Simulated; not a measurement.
KCl: response to strain

The parent structure is KCl in the rock salt structure (space group Fm-3m, No. 225).

```yaml
crystal:
  lattice:
    - [0.00000, 3.19072, 3.19072]
    - [3.19072, 0.00000, 3.19072]
    - [3.19072, 3.19072, 0.00000]
  atoms:
    - { symbol: K, position: [0.00000, 0.00000, 0.00000] }
    - { symbol: Cl, position: [0.50000, 0.50000, 0.50000] }
```

Cartesian axes are those of the cell as printed.

Strains are applied to the cell and any free atomic positions relax; under biaxial strain the out-of-plane vector relaxes too.

The values are results of PBE, scalar-relativistic without spin-orbit coupling, not measurements.

Candidates:
(a) biaxial strain +0.42 %, plane normal [111], relaxed out of plane
(b) biaxial strain +1.67 %, plane normal [111], relaxed out of plane
(c) biaxial strain +2.50 %, plane normal [111], relaxed out of plane
(d) biaxial strain +0.83 %, plane normal [111], relaxed out of plane

Base values:

The band gap comes out as 5.05 eV.

Q: Order them by band gap, lowest first.

A: (c) biaxial strain +2.50 %, plane normal [111], relaxed out of plane (4.90 eV), (b) biaxial strain +1.67 %, plane normal [111], relaxed out of plane (4.95 eV), (d) biaxial strain +0.83 %, plane normal [111], relaxed out of plane (5.00 eV), (a) biaxial strain +0.42 %, plane normal [111], relaxed out of plane (5.02 eV)

No phonon test of stability was made.
